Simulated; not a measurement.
The starting structures come from a database of crystals and need not be the phases stable at ambient conditions.

Inside the gap of an insulator the Bloch states are evanescent, with a wavenumber k + iκ along the transport direction.

```
PbTiO3
1.0
    3.96905     0.00000     0.00000
    0.00000     3.96905     0.00000
    0.00000     0.00000     3.84998
Ti Pb O
1 1 3
Direct
  0.50000   0.50000   0.50000
  0.00000   0.00000   0.00000
  0.50000   0.00000   0.50000
  0.00000   0.50000   0.50000
  0.50000   0.50000   0.00000
```

Space group of this cell: P4/mmm. The cell is strained (lengths along the current scaled by 0.97, ions clamped); by r2SCAN its mean pressure is 1.2 GPa.

Transport runs along the normal of the first two printed cell vectors, the (001) (indices of the unstrained crystal) plane of the conventional cell.

The gap is the functional's own. No spin-orbit coupling. Mid-gap values are interpolated on the energy grid.

Give the band gap and the smallest decay constant κ at mid-gap that r2SCAN yields.

Gap 1.78 eV on a 8×8×8 mesh; κ = 0.184 1/Å, at the zone centre.
